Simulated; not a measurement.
**What non-magnetic does to CoO**

Start from CoO in the zinc blende structure (space group F-43m, No. 216; a = 4.565 Å; ferromagnetic; a cell from a computed database, its experimental status unchecked).

It is then changed as follows: spin polarisation is switched off and the cell is relaxed again.

All numbers come from DFT with PBEsol+U (U_eff on d states: Co 3.32 eV), PAW potentials and a 420 eV plane-wave cutoff, without spin-orbit coupling. Settings: 19×19×19 k-points, 0.05 eV Fermi–Dirac smearing, for the changed cell.

The volume per atom shrinks by 1.94 Å³, from 11.89 Å³ to 9.95 Å³ and the space group (of the atoms, moments ignored) stays F-43m (No. 216). The shortest interatomic distance decreases by 11.4 pm to 186.3 pm and the energy increases by 0.86 eV/atom (to 0.01 eV only: unlike meshes or grids). The band gap goes from 0.29 eV to zero.

Final structure:

```yaml
crystal:
  lattice:
    - [0.00000, 2.15091, 2.15091]
    - [2.15091, 0.00000, 2.15091]
    - [2.15091, 2.15091, 0.00000]
  atoms:
    - { symbol: Co, position: [0.50000, 0.50000, 0.50000] }
    - { symbol: O, position: [0.75000, 0.75000, 0.75000] }
```

Cost of the whole job for the changed cell (relaxation, final SCF and bands): roughly 90 core-seconds.

The magnetic state is the one reached from the starting moments; the real material's order can differ, and small cells can't hold many antiferromagnetic ones. No phonon test of stability was made. The base started in R3m and relaxed to F-43m at this level. Spin-polarised in the final run: base; the other runs are not. The small gap of the ferromagnetic cell may grow at a better level of theory. The non-magnetic cell holds an odd number of electrons (23 in the calculation), so its bands can't all be filled or empty and it stays a metal as long as spin polarisation is off.
